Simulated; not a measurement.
Take PbO (space group P4/nmm, No. 129; a = 3.970 Å, c = 4.705 Å) as the base. Axes: x, y, z lie along a, b, c of the conventional cell.

Structures relaxed with PBEsol-D3(BJ), no spin-orbit coupling.

Base:

Simulated powder pattern, Cu Kα1, λ = 1.54056 Å (kinematic, ideal powder, no thermal factors, no anomalous dispersion; the 14 strongest lines at most, above 2 %, up to 2θ = 90°):

```json
[
 {"2θ (°)": "29.41", "I/Imax (%)": "100", "hkl": "(101)"},
 {"2θ (°)": "31.86", "I/Imax (%)": "34", "hkl": "(110)"},
 {"2θ (°)": "38.22", "I/Imax (%)": "11", "hkl": "(002)"},
 {"2θ (°)": "45.67", "I/Imax (%)": "18", "hkl": "(200)"},
 {"2θ (°)": "50.58", "I/Imax (%)": "26", "hkl": "(112)"},
 {"2θ (°)": "55.26", "I/Imax (%)": "36", "hkl": "(211)"},
 {"2θ (°)": "61.03", "I/Imax (%)": "12", "hkl": "(202)"},
 {"2θ (°)": "63.75", "I/Imax (%)": "12", "hkl": "(103)"},
 {"2θ (°)": "66.58", "I/Imax (%)": "5.8", "hkl": "(220)"},
 {"2θ (°)": "74.42", "I/Imax (%)": "7.6", "hkl": "(301)"},
 {"2θ (°)": "75.70", "I/Imax (%)": "6.5", "hkl": "(310)"},
 {"2θ (°)": "79.45", "I/Imax (%)": "5.8", "hkl": "(222)"},
 {"2θ (°)": "81.89", "I/Imax (%)": "12", "hkl": "(213)"},
 {"2θ (°)": "88.13", "I/Imax (%)": "11", "hkl": "(312)"}
]
```

After one change:

Simulated powder pattern, Cu Kα1, λ = 1.54056 Å (kinematic, ideal powder, no thermal factors, no anomalous dispersion; the 14 strongest lines at most, above 2 %, up to 2θ = 90°):

| 2θ (°) | I/Imax (%) |
|---|---|
| 29.41 | 100 |
| 29.52 | 99 |
| 31.95 | 68 |
| 38.22 | 21 |
| 45.67 | 18 |
| 45.96 | 18 |
| 50.65 | 53 |
| 55.32 | 36 |
| 55.51 | 35 |
| 61.03 | 12 |
| 63.75 | 12 |
| 63.81 | 12 |
| 81.94 | 12 |
| 82.10 | 12 |

Question: Which of these changes matches the shifts?
A) uniaxial strain ε_xx = −2.40 %
B) uniaxial strain ε_xx = −1.20 %
C) uniaxial strain ε_xx = −1.80 %
D) uniaxial strain ε_xx = −0.60 %

Answer: D, uniaxial strain ε_xx = −0.60 %. Its volume per atom is 18.43 Å³ against 18.54 Å³, and its space group is Pmmn (No. 59).

No phonon test of stability was made.
